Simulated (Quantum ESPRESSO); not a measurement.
The steps of a band-structure calculation for Sb2Au (Fm-3m, 3 atoms in the cell) with Quantum ESPRESSO.

Method: LDA (PZ), GBRV 1.5 ultrasoft (LDA) pseudopotentials (plane waves; Quantum ESPRESSO 7.5).

Step 1 (scf):

```fortran
&CONTROL
  calculation = 'scf'
  outdir = './work'
  pseudo_dir = './'
  verbosity = 'high'
  tprnfor = .true.
  tstress = .true.
/
&SYSTEM
  ibrav = 2
  celldm(1) = 12.5780170855
  nat = 3
  ntyp = 2
  ecutwfc = 40
  ecutrho = 320
  occupations = 'smearing'
  smearing = 'cold'
  degauss = 0.0147
/
&ELECTRONS
  conv_thr = 1.0e-11
/
ATOMIC_SPECIES
Au   196.9666  au_lda_v1.uspp.F.UPF
Sb   121.7600  sb_lda_v1.4.uspp.F.UPF
ATOMIC_POSITIONS {crystal}
Au    0.0000000000    0.0000000000    0.0000000000
Sb    0.2500000000    0.2500000000    0.2500000000
Sb    0.7500000000    0.7500000000    0.7500000000
K_POINTS {automatic}
6 6 6  0 0 0
```

Step 2 (bands):

```fortran
&CONTROL
  calculation = 'bands'
  outdir = './work'
  pseudo_dir = './'
  verbosity = 'high'
/
&SYSTEM
  ibrav = 2
  celldm(1) = 12.5780170855
  nat = 3
  ntyp = 2
  ecutwfc = 40
  ecutrho = 320
  occupations = 'smearing'
  smearing = 'cold'
  degauss = 0.0147
  nbnd = 28
/
&ELECTRONS
  conv_thr = 1.0e-11
  startingwfc = 'random'
  diago_thr_init = 1.0d-6
  diagonalization = 'cg'
/
ATOMIC_SPECIES
Au   196.9666  au_lda_v1.uspp.F.UPF
Sb   121.7600  sb_lda_v1.4.uspp.F.UPF
ATOMIC_POSITIONS {crystal}
Au    0.0000000000    0.0000000000    0.0000000000
Sb    0.2500000000    0.2500000000    0.2500000000
Sb    0.7500000000    0.7500000000    0.7500000000
K_POINTS {crystal_b}
12
  0.00000000   0.00000000   0.00000000   9  ! G
  0.50000000   0.00000000   0.50000000   5  ! X
  0.50000000   0.25000000   0.75000000   3  ! W
  0.37500000   0.37500000   0.75000000  10  ! K
  0.00000000   0.00000000   0.00000000   8  ! G
  0.50000000   0.50000000   0.50000000   6  ! L
  0.62500000   0.25000000   0.62500000   3  ! U
  0.50000000   0.25000000   0.75000000   7  ! W
  0.50000000   0.50000000   0.50000000   6  ! L
  0.37500000   0.37500000   0.75000000   1  ! K
  0.62500000   0.25000000   0.62500000   3  ! U
  0.50000000   0.00000000   0.50000000   1  ! X
```

Step 3 (bands.x):

```fortran
&BANDS
  outdir = './work'
  filband = 'bands.dat'
  lsym = .false.
/
```

Output of bands (abridged):

```
     Atomic positions and unit cell read from directory:
     ./work/pwscf.save/
     G-vector sticks info
     --------------------
     sticks:   dense  smooth     PW     G-vecs:    dense   smooth      PW
     Sum        1735     859    253                47855    16889    2733

     bravais-lattice index     =            2
     lattice parameter (alat)  =      12.5780  a.u.
     unit-cell volume          =     497.4811 (a.u.)^3
   [... lines left out ...]
        k(    2) = (  -0.1111111   0.0000000   0.0000000), wk =   0.0322581
        k(    3) = (  -0.2222222   0.0000000   0.0000000), wk =   0.0322581
   [... 59 lines left out ...]

     Dense  grid:    47855 G-vectors     FFT dimensions: (  54,  54,  54)

     Smooth grid:    16889 G-vectors     FFT dimensions: (  36,  36,  36)

     The potential is recalculated from file :
     ./work/pwscf.save/charge-density

     Band Structure Calculation
     CG style diagonalization

     ethr =  1.00E-06,  avg # of iterations = 26.4

     End of band structure calculation

          k = 0.0000 0.0000 0.0000 (  2109 PWs)   bands (ev):

   -17.2159 -17.2159 -17.1753 -17.1753 -17.1753 -17.1291 -17.1291 -17.1291
   -17.0867 -17.0867  -0.7516   5.3813   5.6626   5.6626   5.6626   6.9587
     6.9587  12.0357  12.0357  12.0357  12.8548  12.8548  12.8548  13.7855
    14.9395  14.9395  14.9395  18.1813

          k =-0.1111 0.0000 0.0000 (  2101 PWs)   bands (ev):

   -17.2158 -17.2134 -17.1755 -17.1746 -17.1746 -17.1297 -17.1297 -17.1290
   -17.0893 -17.0867  -0.7105   4.9398   5.6761   5.6761   6.1236   6.9422
     6.9620  11.6635  11.6635  12.1003  12.1712  13.1284  13.1284  14.1472
    15.0071  15.1409  15.1409  18.3748

   [... 60 blocks of this kind left out ...]
```

Output of bands.x (abridged):

```
     Reading xml data from directory:

     ./work/pwscf.save/

     G-vector sticks info
     --------------------
     sticks:   dense  smooth     PW     G-vecs:    dense   smooth      PW
     Sum        1735     859    253                47855    16889    2733

     Reading collected, re-writing distributed wavefunctions
     high-symmetry point:  0.0000 0.0000 0.0000   x coordinate   0.0000
     high-symmetry point: -1.0000 0.0000 0.0000   x coordinate   1.0000
     high-symmetry point: -1.0000 0.5000 0.0000   x coordinate   1.5000
     high-symmetry point: -0.7500 0.7500 0.0000   x coordinate   1.8536
     high-symmetry point:  0.0000 0.0000 0.0000   x coordinate   2.9142
     high-symmetry point: -0.5000 0.5000 0.5000   x coordinate   3.7802
     high-symmetry point: -1.0000 0.2500 0.2500   x coordinate   4.3926
     high-symmetry point: -1.0000 0.5000 0.0000   x coordinate   4.7462
     high-symmetry point: -0.5000 0.5000 0.5000   x coordinate   5.4533
     high-symmetry point: -0.7500 0.7500 0.0000   x coordinate   6.0656
     high-symmetry point: -1.0000 0.2500 0.2500   x coordinate   6.0656
     high-symmetry point: -1.0000 0.0000 0.0000   x coordinate   6.4192

     Plottable bands (eV) written to file bands.dat.gnu
     Bands written to file bands.dat

   JOB DONE.
```

The starting cell comes from a database of published, mostly measured structures (it also holds non-ambient and calculated ones), without a prior relaxation at this level. It is a fluorite-type cell, whereas real AuSb2 (aurostibite) has the pyrite structure (Pa-3) with Sb–Sb pairs, so these are the bands of a hypothetical structure. Spin-orbit coupling is off.
